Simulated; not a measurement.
**Smallest direct gap on the k points sampled of LuAlO3 (R-3c, No. 167, 10 atoms in the cell; start mp-754435) at several levels of theory**

No measured value is used here.

```
level (code)                                 value (eV)
-------------------------------------------  ----------
LDA                                       5.07
PBEsol                                    5.08
dielectric-dependent PBEsol hybrid  (withheld)
HSE06                                     6.97
HSE06+SOC                                 6.96
PBE0                                (withheld)
```

Question: Complete the blanks.

Answer: 
- dielectric-dependent PBEsol hybrid, value (eV): 7.44
- PBE0, value (eV): 7.71

Computed values are for a static lattice. Levels without +SOC have no spin–orbit coupling; where heavier elements are present it shifts gaps, mostly down, and can invert bands.  The dielectric-dependent PBEsol hybrid took an exact-exchange fraction of 0.234 (1/ε∞ as computed). Values are at the PBEsol cell. Cutoffs and k meshes differ between the levels. The program's density-functional and Hartree–Fock values are scalar-relativistic unless marked +SOC, with PAW data made under PBE.

A start named mp-… is a Materials Project structure, which need not be a measured phase.
